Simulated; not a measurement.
# MgSe: response to strain

Base system: MgSe in the rock salt structure (space group Fm-3m, No. 225; a = 5.4733 Å). Axes: x, y, z lie along the cube axes.

Strains are applied to the cell and any free atomic positions relax.

All numbers come from r2SCAN (PAW; 500 eV plane waves; no SOC), earlier PAW set.

Candidates:
(a) uniaxial strain ε_zz = +0.85 %
(b) tensor shear ε_yz = −3.66 %
(c) strain tensor (xx, yy, zz, yz, xz, xy) = (−0.11, +0.88, +1.26, +0.52, +0.92, +0.81) %

Notes on the quantities. energy relative to the base: free energy F.

Order them by energy relative to the base, highest first.

(b) tensor shear ε_yz = −3.66 % (+17 meV/atom), (c) strain tensor (xx, yy, zz, yz, xz, xy) = (−0.11, +0.88, +1.26, +0.52, +0.92, +0.81) % (+4.4 meV/atom), (a) uniaxial strain ε_zz = +0.85 % (+0.6 meV/atom)

No phonon test of stability was made.
